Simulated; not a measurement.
A stack in vacuum: Pd-slab (3×3) on GaN-ML (√7×√7), twisted by 199.1° (the planes next to the gap being Ga/N below and Pd above; GaN-ML a predicted or substrate-bound sheet, here free; layers strained to one cell); one local minimum, and another start can end elsewhere.

Computed with PBE+D3(BJ) (plane waves to 420 eV, PAW). Scalar-relativistic, without spin–orbit coupling. Its k-point mesh 5×5×1, Fermi–Dirac width 0.05 eV. A dipole correction is on.

Predict its spacing, binding and band alignment.


- gap in height between the sheet's highest atom and the slab's lowest (both layers are buckled): 2.14 Å, relaxed from a start at 2.1 Å
- step of the vacuum level across the stack (top less bottom): +0.30 eV
- in-plane strain of Pd-slab against the same thin slab relaxed alone: +4.6 %
- interaction energy of the frozen layers: -122.9 meV/Å²
- interaction energy without the D3 term at this geometry: -72.2 meV/Å²
- work functions of the lower and upper faces: 4.88 and 5.19 eV
- estimate of the barrier from a rigid shift of the sheet's edges: withheld, since binding this strong or this close can mix the sheet's bands with the metal's
- work function of the Pd-slab alone, strained and frozen as in the stack: 5.23 eV
- electron barrier by the Schottky–Mott rule, from the layers frozen as in the stack: 2.35 eV (more than the frozen sheet's PBE gap of 1.97 eV, so the rule puts the metal's Fermi level below the sheet's valence band edge, and this is no real barrier within a gap)
